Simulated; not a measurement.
**Band gap of rock-salt oxides and chalcogenides of divalent metals: r2SCAN against PBE**

unnamed code (plane waves, PAW); cells keep the symmetry of their structure type. The program is a plane-wave DFT code; potentials: the later of its two PAW sets. No spin-orbit coupling. PBE gaps are read at band edges searched over the zone in cells relaxed at that level, r2SCAN gaps at band edges searched over the zone in cells relaxed at that level. The two cells differ, so the slope holds a volume effect too.

Here x stands for PBE gap and y for r2SCAN gap.

| solid | PBE gap (eV) | r2SCAN gap (eV) |
|---|---|---|
| PbSe | 0.43 | ? |
| BaTe | 1.66 | 2.00 |
| SrTe | 1.78 | 2.17 |
| CaSe | 2.08 | 2.52 |
| BaS | 2.23 | 2.58 |
| SrO | 3.33 | 3.80 |
| CaO | 3.66 | 4.20 |

Taking a straight line for y over the 6 complete rows: With u = x - 2.5, the rows have u = -0.8400, -0.7200, -0.4200, -0.2700, 0.8300, 1.1600. Means: u -0.043333, y 2.878. About the means, the sum of products is 3.7770 and the sum of squares of u is 3.4965; the slope is their ratio. Least squares gives y = 2.925 + 1.0802·u. Residuals (row less fit): -0.018, 0.023, 0.049, -0.053, -0.022, 0.022; standard error 0.042 (degrees of freedom: 4). The slope is 1.08 with a standard error of 0.022.

**Question.** Estimate the missing y (x = 0.43); what did the run itself give?

**Answer.** u = -2.0700, so y = 2.925 + 1.0802 × (-2.0700) = 0.689 eV. The calculation gives 0.66 eV, 0.029 eV below the prediction (0.8 % of the range of y in the table). The row lies outside the fitted rows, so this is an extrapolation. From the scatter of the fitted rows alone, a prediction at this place has a standard error of 0.064 eV, so the miss is 0.5 times that.

Spin-orbit coupling is left out, which can shift this property for PbSe, BaTe, SrTe, CaSe. Left out of the series because the gap is closed or under 0.1 eV at PBE or r2SCAN: SnTe. The rows are a random draw from the solids of this series computed here; series whose standard error about the line passes 12 to 30 % of the range of y, or with no trend, aren't shown in this form.
